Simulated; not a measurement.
Step 3 of a relaxation of a melt-quenched model of amorphous silicon oxide (Si24O47). It is a model cell: composition and starting density were chosen by hand, and all elements were melted together.

```
CELL_PARAMETERS angstrom
     10.25746     0.00000     0.00000
      0.00000    10.25746     0.00000
      0.00000     0.00000    10.25746
ATOMIC_POSITIONS crystal
  Si 0.00315 0.83435 0.74952
  Si 0.62808 0.34576 0.56498
  Si 0.32466 0.21546 0.74211
  Si 0.14409 0.01393 0.34269
  Si 0.12116 0.48168 0.97813
  Si 0.21720 0.62035 0.72585
  Si 0.47866 0.59801 0.59293
  Si 0.72541 0.21922 0.12159
  Si 0.35249 0.38822 0.12581
  Si 0.56374 0.32952 0.92317
  Si 0.17116 0.28297 0.49483
  Si 0.50778 0.24015 0.32735
  Si 0.82153 0.78064 0.00077
  Si 0.81206 0.46837 0.99615
  Si 0.89585 0.22499 0.60751
  Si 0.95881 0.01924 0.10517
  Si 0.05065 0.11760 0.82514
  Si 0.23900 0.64356 0.18712
  Si 0.40285 0.87990 0.23798
  Si 0.89300 0.92896 0.50044
  Si 0.49639 0.08590 0.57406
  Si 0.53962 0.93340 0.97394
  Si 0.22833 0.55397 0.44476
  Si 0.61148 0.83585 0.46624
  O  0.67400 0.84220 0.99928
  O  0.76337 0.86934 0.42544
  O  0.00969 0.07767 0.96941
  O  0.37594 0.07793 0.67770
  O  0.08144 0.04333 0.20075
  O  0.38505 0.57210 0.46692
  O  0.47428 0.96449 0.12244
  O  0.96699 0.44431 0.95525
  O  0.56782 0.94723 0.57067
  O  0.78606 0.36797 0.11962
  O  0.17373 0.65421 0.33281
  O  0.34423 0.52630 0.19994
  O  0.91229 0.86581 0.10313
  O  0.19521 0.40557 0.39786
  O  0.48154 0.40565 0.03507
  O  0.37652 0.64208 0.71071
  O  0.69283 0.42629 0.89093
  O  0.56139 0.46917 0.63990
  O  0.13567 0.74915 0.76770
  O  0.51759 0.83025 0.33762
  O  0.62970 0.19101 0.24223
  O  0.57065 0.35717 0.41631
  O  0.19427 0.18709 0.82828
  O  0.38490 0.27542 0.23280
  O  0.15669 0.57891 0.58435
  O  0.05939 0.98274 0.74411
  O  0.02944 0.93226 0.41782
  O  0.13142 0.61134 0.07337
  O  0.78583 0.33758 0.58070
  O  0.18289 0.14622 0.41887
  O  0.83368 0.10780 0.14215
  O  0.80216 0.62404 0.03319
  O  0.89756 0.79636 0.86180
  O  0.21274 0.36800 0.04807
  O  0.86064 0.08031 0.54662
  O  0.28350 0.94092 0.32394
  O  0.93339 0.20667 0.76237
  O  0.18849 0.50965 0.83644
  O  0.59125 0.70153 0.54954
  O  0.27740 0.30149 0.61460
  O  0.92016 0.82126 0.61505
  O  0.63760 0.19956 0.98625
  O  0.32769 0.76854 0.15094
  O  0.44457 0.28468 0.82408
  O  0.45762 0.12488 0.42410
  O  0.02266 0.29151 0.54329
  O  0.58928 0.20378 0.62604
```

Method: PBE, scalar-relativistic without spin-orbit coupling (plane waves to 420 eV, PAW). Sampling: the zone centre alone; Fermi-Dirac width 0.02 eV; no spin polarisation.

Task: What forces act on the atoms?

Result: 
```
atom     Fx     Fy     Fz
----  -----  -----  -----
Si1   -0.05   0.01   0.08
Si2    0.00  -0.01  -0.10
Si3    0.01  -0.03   0.01
Si4   -0.02  -0.04  -0.10
Si5   -0.06   0.05   0.02
Si6   -0.04   0.02  -0.04
Si7   -0.02  -0.02  -0.02
Si8   -0.07  -0.09  -0.12
Si9   -0.02   0.00   0.02
Si10   0.07  -0.06   0.10
Si11  -0.03  -0.02  -0.01
Si12   0.04   0.01  -0.07
Si13  -0.26  -0.08  -0.05
Si14  -0.09   0.04   0.03
Si15   0.01  -0.06   0.05
Si16  -0.07   0.01   0.03
Si17  -0.01  -0.05   0.05
Si18   0.07   0.05  -0.05
Si19   0.07   0.06  -0.26
Si20   0.03  -0.02   0.03
Si21   0.01   0.01  -0.07
Si22   0.02  -0.11   0.01
Si23   0.01  -0.01  -0.01
Si24   0.02   0.04  -0.05
O25    0.09   0.19   0.10
O26    0.00  -0.02   0.01
O27   -0.01  -0.01  -0.02
O28   -0.01   0.02  -0.01
O29    0.01   0.03   0.01
O30    0.01   0.03  -0.01
O31    0.05  -0.02   0.14
O32    0.03  -0.04  -0.04
O33    0.00  -0.02   0.07
O34    0.02   0.00   0.04
O35   -0.01   0.00   0.02
O36   -0.02  -0.02   0.02
O37    0.03  -0.01  -0.03
O38    0.01   0.00  -0.03
O39   -0.02  -0.01  -0.05
O40    0.01   0.00   0.01
O41   -0.01   0.02  -0.03
O42    0.01   0.01   0.07
O43    0.00  -0.01   0.00
O44   -0.05   0.00   0.05
O45    0.03  -0.02   0.05
O46   -0.04   0.00   0.04
O47   -0.02   0.04   0.00
O48   -0.01   0.00   0.02
O49    0.00   0.00   0.02
O50    0.09   0.01  -0.07
O51    0.01  -0.01   0.00
O52    0.01   0.00  -0.01
O53    0.01   0.04   0.00
O54    0.00  -0.01   0.07
O55    0.05   0.05   0.07
O56    0.13  -0.03  -0.01
O57    0.08  -0.01  -0.02
O58    0.01  -0.02   0.01
O59   -0.05   0.03  -0.05
O60   -0.01  -0.04   0.09
O61    0.01   0.01  -0.01
O62    0.05  -0.02   0.01
O63    0.03  -0.02  -0.02
O64    0.03   0.04   0.00
O65   -0.01   0.02  -0.02
O66    0.00   0.08  -0.02
O67   -0.10  -0.02   0.03
O68   -0.03   0.03  -0.05
O69   -0.01  -0.02   0.01
O70    0.00   0.03   0.01
O71    0.00  -0.03   0.06
```
(forces in eV/Å)
